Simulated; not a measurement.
Given:

End structure of F on the unreconstructed (101) (indexed on the two-atom tetragonal cell) surface of TiAl (top plane Al + Ti), one in a 1x1 cell, started at the site 'top Al':

```yaml
crystal:
  lattice:
    - [2.82550, 0.00000, 0.00000]
    - [0.00000, 4.95231, 0.00000]
    - [0.00000, 0.00000, 26.00000]
  atoms:
    - { symbol: Al, position: [0.00000, 0.66085, 0.36361] }
    - { symbol: Ti, position: [0.50000, 0.16285, 0.36891] }
    - { symbol: Al, position: [0.00000, 0.34787, 0.45491] }
    - { symbol: Ti, position: [0.50000, 0.84801, 0.45596] }
    - { symbol: Al, position: [0.00000, 0.02583, 0.54468] }
    - { symbol: Ti, position: [0.50000, 0.52659, 0.54542] }
    - { symbol: Al, position: [0.00000, 0.71502, 0.63268] }
    - { symbol: Ti, position: [0.50000, 0.19096, 0.63272] }
    - { symbol: F, position: [0.00000, 0.39987, 0.68061] }
```

Model: 9-atom slab, 7.1 Å thick at the start under the adsorbate (thin: gaps and levels are the slab's own), 10x6x1 mesh, Fermi-Dirac 0.1 eV, dipole correction, 4 atoms held, the rest relaxed; held to the start's symmetry, so lower structures may exist; no spin, no spin-orbit, no U, no dispersion correction.

More negative is more strongly bound.

Problem. What is the computed change of the work function (PBE run with an electronic-structure code)?

Solution. 0.064 eV

Problem. What is the computed adsorption energy against ½ F2(g) (PBE)?

Solution. -4.79 eV

Problem. Give the shift of the top vacuum level, measured from the bottom one, against the same slab when clean at the level PBE.

Solution. 0.068 eV

Problem. What work function of the top face does PBE give?

Solution. 4.36 eV
